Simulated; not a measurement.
For TaN (P6/mmm, No. 191, 6 atoms in the cell; start COD 9008975; the formula has other measured phases), LDA (PAW) gives:

| Item | Result |
|---|---|
| equilibrium lattice constant a | 5.165 Å |
| c axis length | 2.890 Å |
| bulk modulus B0 | 314 GPa |
| cohesive energy | 8.79 eV/atom |

Problem. What does r²SCAN (PAW) give for the same quantities?

Solution. 
- lattice constant a: 5.235 Å (goes up by 1.4 %)
- lattice parameter c: 2.908 Å (rises by 0.6 %)
- bulk modulus: 299 GPa (drops by 4.8 %)
- cohesive energy: 7.26 eV/atom (falls by 1.53 eV/atom)

Changes are worked out from the printed values.

Unless a cell is named, each level is at its own relaxed cell (LDA 11.13, r²SCAN 11.50 Å³/atom).

Levels without +SOC leave out spin–orbit coupling, which shifts energies and cells of such heavy elements.

Caveats: the bulk modulus is −V dP/dV from two relaxed cells at ±2 % in volume (LDA, r²SCAN); the relaxation could not lower the start's symmetry, so the cell can be a saddle point above a distorted one (LDA, r²SCAN). The program's density-functional and Hartree–Fock values are scalar-relativistic unless marked +SOC, with PAW data made under PBE.
